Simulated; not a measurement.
The reference is CdTe in the zinc blende structure (space group F-43m, No. 216; a = 6.618 Å). Axes: x, y, z lie along the cube axes.

Method: Kohn–Sham DFT with the PBE functional, run with PAW and 420 eV plane waves, scalar-relativistic without spin-orbit coupling.

For the base:

| Item | Value |
|---|---|
| Band gap | 0.59 eV |

Perturbation: tensile biaxial strain of 2.50 % in the plane normal to [111], as in epitaxy on a mismatched substrate; the out-of-plane cell vector and the atoms relax.

What does the calculation give for the band gap after the change?

The band gap drops by 0.17 eV (0.59 eV → 0.42 eV).

Spin-orbit coupling, missing from the scalar runs, can matter with Te. Whether these cells are dynamically stable was not tested.
